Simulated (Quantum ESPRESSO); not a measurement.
Output of a Quantum ESPRESSO run (abridged):

```
     Message from routine setup:
     using ibrav=0 with symmetry is DISCOURAGED, use correct ibrav instead
     G-vector sticks info
     --------------------
     sticks:   dense  smooth     PW     G-vecs:    dense   smooth      PW
     Sum        2335    1159    361                51123    18029    3001

     bravais-lattice index     =            0
     lattice parameter (alat)  =      10.2757  a.u.
     unit-cell volume          =     528.2281 (a.u.)^3
     number of atoms/cell      =            6
     number of atomic types    =            3
     number of electrons       =        62.00
     number of Kohn-Sham states=           37
     kinetic-energy cutoff     =      40.0000  Ry
     charge density cutoff     =     320.0000  Ry
     scf convergence threshold =      1.0E-11
     mixing beta               =       0.7000
     number of iterations used =            8  plain     mixing
     Exchange-correlation= SLA  PW   PSX  PSC
                           (   1   4  10   8   0   0   0)

     crystal axes: (cart. coord. in units of alat)
               a(1) = (   1.000000   0.000000   0.000000 )
               a(2) = (  -0.500000   0.866025   0.000000 )
               a(3) = (   0.000000   0.000000   0.562150 )

     reciprocal axes: (cart. coord. in units 2 pi/alat)
               b(1) = (  1.000000  0.577350 -0.000000 )
               b(2) = (  0.000000  1.154701  0.000000 )
               b(3) = (  0.000000 -0.000000  1.778883 )

     ./la_pbesol_v1.uspp.F.UPF
     Pseudo is Ultrasoft + core correction, Zval = 11.0
     Using radial grid of  995 points,  8 beta functions with:
     Q(r) pseudized with  8 coefficients,  rinner =    1.700   1.700   1.700
                                                       1.700   1.700   1.700
                                                       1.700

     ./ir_pbesol_v1.2.uspp.F.UPF
     Pseudo is Ultrasoft + core correction, Zval = 15.0
     Using radial grid of  983 points,  7 beta functions with:
     Q(r) pseudized with  8 coefficients,  rinner =    1.400   1.400   1.400
                                                       1.400   1.400

     ./b_pbesol_v1.4.uspp.F.UPF
     Pseudo is Ultrasoft + core correction, Zval =  3.0
     Using radial grid of  781 points,  4 beta functions with:
     Q(r) pseudized with  8 coefficients,  rinner =    1.100   1.100   1.100

     atomic species   valence    mass     pseudopotential
     La               11.00   138.90550     La( 1.00)
     Ir               15.00   192.21700     Ir( 1.00)
     B                 3.00    10.81000     B ( 1.00)

     24 Sym. Ops., with inversion, found

   Cartesian axes

     site n.     atom                  positions (alat units)
         1        La     tau(   1) = (   0.0000000   0.0000000   0.0000000  )
         2        Ir     tau(   2) = (   0.5000000   0.0000000   0.2810752  )
         3        Ir     tau(   3) = (   0.2500000   0.4330127   0.2810752  )
         4        Ir     tau(   4) = (  -0.2500000   0.4330127   0.2810752  )
         5        B      tau(   5) = (   0.0000000   0.5773503   0.0000000  )
         6        B      tau(   6) = (   0.5000000   0.2886751   0.0000000  )

     number of k points=    35  Methfessel-Paxton smearing, width (Ry)=  0.0073
                       cart. coord. in units 2pi/alat
        k(    1) = (   0.0000000   0.0000000   0.0000000), wk =   0.0061728
        k(    2) = (   0.0000000   0.0000000   0.1976537), wk =   0.0123457
        k(    3) = (   0.0000000   0.0000000   0.3953074), wk =   0.0123457
   [... 32 lines left out ...]

     Dense  grid:    51123 G-vectors     FFT dimensions: (  60,  60,  36)

     Smooth grid:    18029 G-vectors     FFT dimensions: (  45,  45,  24)

     Initial potential from superposition of free atoms

     starting charge      60.4700, renormalised to      62.0000

     negative rho (up, down):  1.160E+00 0.000E+00

     Self-consistent Calculation

     iteration #  1     ecut=    40.00 Ry     beta= 0.70
     Davidson diagonalization with overlap
     ethr =  1.00E-02,  avg # of iterations =  2.0

     negative rho (up, down):  7.953E-01 0.000E+00

     total energy              =    -648.76093930 Ry
     estimated scf accuracy    <      15.87250201 Ry

     iteration #  2     ecut=    40.00 Ry     beta= 0.70
     Davidson diagonalization with overlap
     ethr =  1.00E-02,  avg # of iterations =  7.6

     negative rho (up, down):  8.647E-01 0.000E+00

     total energy              =    -653.14325185 Ry
     estimated scf accuracy    <      59.79103715 Ry

     iteration #  3     ecut=    40.00 Ry     beta= 0.70
     Davidson diagonalization with overlap
     ethr =  1.00E-02,  avg # of iterations =  4.5

     negative rho (up, down):  9.177E-01 0.000E+00

     total energy              =    -660.16155307 Ry
     estimated scf accuracy    <       2.84271372 Ry

   [... 29 blocks of this kind left out ...]

     iteration # 33     ecut=    40.00 Ry     beta= 0.70
     Davidson diagonalization with overlap
     ethr =  7.11E-13,  avg # of iterations =  5.1

     negative rho (up, down):  9.755E-01 0.000E+00

     total energy              =    -660.16367774 Ry
     estimated scf accuracy    <          2.3E-11 Ry

     iteration # 34     ecut=    40.00 Ry     beta= 0.70
     Davidson diagonalization with overlap
     ethr =  1.00E-13,  avg # of iterations =  2.6

     negative rho (up, down):  9.755E-01 0.000E+00

     End of self-consistent calculation

          k = 0.0000 0.0000 0.0000 (  2237 PWs)   bands (ev):

   -29.2191 -28.7665 -28.7665 -28.6363 -28.5680 -28.5680 -28.3555 -28.3555
   -28.2077 -11.4374   4.7051   4.7051   6.4818   8.3489  12.7631  12.7631
    13.8084  13.9577  14.1809  15.5255  15.6135  15.6135  17.5538  17.5538
    18.6768  18.6768  19.6274  19.6274  19.9871  20.0685  20.0685  21.3205
    21.4331  21.9588  23.2514  23.3875  23.3875

          k = 0.0000 0.0000 0.1977 (  2249 PWs)   bands (ev):

   -29.2173 -28.7649 -28.7649 -28.6521 -28.5828 -28.5828 -28.3542 -28.3542
   -28.2066 -11.3752   4.7514   4.7514   5.9380   8.5745  12.6903  13.0336
    13.0336  14.1671  15.1432  15.7437  15.7437  15.8334  16.9794  16.9794
    18.7313  18.7313  19.2253  19.2253  19.7750  20.8511  20.8511  21.0852
    21.9662  21.9977  23.2192  23.2192  23.2772

   [... 33 blocks of this kind left out ...]

     the Fermi energy is    20.8525 ev

!    total energy              =    -660.16367774 Ry
     estimated scf accuracy    <          4.7E-12 Ry
     smearing contrib. (-TS)   =      -0.00020613 Ry
     internal energy E=F+TS    =    -660.16347162 Ry

     The total energy is F=E-TS. E is the sum of the following terms:
     one-electron contribution =     -64.30314874 Ry
     hartree contribution      =      83.10954121 Ry
     xc contribution           =    -206.02732437 Ry
     ewald contribution        =    -472.94253972 Ry

     convergence has been achieved in  34 iterations

     negative rho (up, down):  9.755E-01 0.000E+00

     Forces acting on atoms (cartesian axes, Ry/au):

     atom    1 type  1   force =     0.00000000    0.00000000    0.00000000
   [... zero for the other atoms too ...]

     Total force =     0.000000     Total SCF correction =     0.000000

     negative rho (up, down):  9.755E-01 0.000E+00
          total   stress  (Ry/bohr**3)                   (kbar)     P=      122.79
   0.00087488  -0.00000000  -0.00000000          128.70       -0.00       -0.00
  -0.00000000   0.00087488   0.00000000           -0.00      128.70        0.00
   0.00000000   0.00000000   0.00075435            0.00        0.00      110.97

   JOB DONE.
```

Task: Write an input that gives this output.

Result: Other spellings and defaults could give the same log, and not every line can be read from it. The input that was run (DFT, PBEsol, plane waves, GBRV 1.5 ultrasoft (PBESOL) pseudopotentials):

```fortran
&control
 calculation = 'scf',
 prefix = 'run',
 outdir = './tmp/',
 pseudo_dir = './',
 tprnfor = .true.,
 tstress = .true.,
/
&system
 ibrav = 0,
 nat = 6,
 ntyp = 3,
 ecutwfc = 40,
 ecutrho = 320,
 occupations = 'smearing',
 smearing = 'methfessel-paxton',
 degauss = 0.0073499,
/
&electrons
 conv_thr = 1.0e-11,
 mixing_beta = 0.7,
/
ATOMIC_SPECIES
La   138.9055  la_pbesol_v1.uspp.F.UPF
Ir   192.2170  ir_pbesol_v1.2.uspp.F.UPF
B     10.8100  b_pbesol_v1.4.uspp.F.UPF
ATOMIC_POSITIONS bohr
La    0.0000000000    0.0000000000    0.0000000000
Ir    5.1378660209    0.0000000000    2.8882536294
Ir    2.5689330104    4.4495224953    2.8882536294
Ir   -2.5689330104    4.4495224953    2.8882536294
B     0.0000000000    5.9326966605    0.0000000000
B     5.1378660209    2.9663483302    0.0000000000
K_POINTS automatic
6 6 9  0 0 0
CELL_PARAMETERS angstrom
   5.4376832219     0.0000000000     0.0000000000
  -2.7188416109     4.7091718079     0.0000000000
   0.0000000000     0.0000000000     3.0567960000
```

The starting cell comes from a database of published, mostly measured structures (it also holds non-ambient and calculated ones), without a prior relaxation at this level. Its lattice was rescaled by a random factor within 2.5 % of one. Spin polarisation is off. With a pressure of about 12 GPa the cell is away from its equilibrium volume at this level.
